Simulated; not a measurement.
# One structure in several materials: (111) film, 3 layers, bare

All values below come from PBE (plane waves to 420 eV, PAW).

Model cells with vacuum, each cut from its own PBE crystal and relaxed in the symmetry of the start; in-plane lattice held, smallest surface cell. Spin was allowed only where a name says so.

Spin-orbit coupling is left out.

```json
[
 {"material": "Pb (fcc)", "work function (eV)": "3.87"},
 {"material": "Ca (fcc)", "work function (eV)": "2.92"},
 {"material": "Cu (fcc)", "work function (eV)": "4.78"},
 {"material": "Ni (fcc), spin-polarised, net moment 2.1 μB", "work function (eV)": "(withheld)"},
 {"material": "Ag (fcc)", "work function (eV)": "(withheld)"},
 {"material": "Al (fcc)", "work function (eV)": "3.84"},
 {"material": "Ir (fcc), spin-polarised, net moment 0.0 μB", "work function (eV)": "5.39"},
 {"material": "Au (fcc)", "work function (eV)": "5.22"},
 {"material": "Rh (fcc), spin-polarised, net moment 0.0 μB", "work function (eV)": "5.04"}
]
```

Task: Some entries are withheld; supply them.

Result: 
- Ni (fcc), spin-polarised, net moment 2.1 μB, work function (eV): 5.03
- Ag (fcc), work function (eV): 4.49
